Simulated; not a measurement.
The parent structure is ZrN in the rock salt structure (space group Fm-3m, No. 225).

```
CELL_PARAMETERS angstrom
      0.00000     2.29325     2.29325
      2.29325     0.00000     2.29325
      2.29325     2.29325     0.00000
ATOMIC_POSITIONS crystal
  N  0.00000 0.00000 0.00000
  Zr 0.50000 0.50000 0.50000
```

Cartesian axes are those of the cell as printed.

Computed with r2SCAN (plane waves to 500 eV, PAW, without spin-orbit coupling), earlier PAW set.

Before the change:

Shortest interatomic distance: 2.293 Å
Band gap: zero

One thing is altered: a free-standing slab of 2 layers (4 atoms, 2 a layer) is cut normal to the z axis, with 15 Å of vacuum and the in-plane cell held at bulk.

Problem. How does this affect the excess energy per area of both faces, shortest interatomic distance and band gap?

Solution. The excess energy per area of both faces (slab less bulk energy over the cell's area: twice a surface energy) is 3.2 J/m² (uncertain by up to 0.06 J/m²); the shortest interatomic distance shrinks by 0.0625 Å, from 2.293 Å to 2.231 Å; the band gap is still zero.

Slab and bulk use different k-meshes, which limits the precision of the excess energy. Stability against distortions was not tested. The final runs are not spin-polarised. An odd electron count without spin: ZrN.

The program is a quantum-chemistry and plane-wave code.
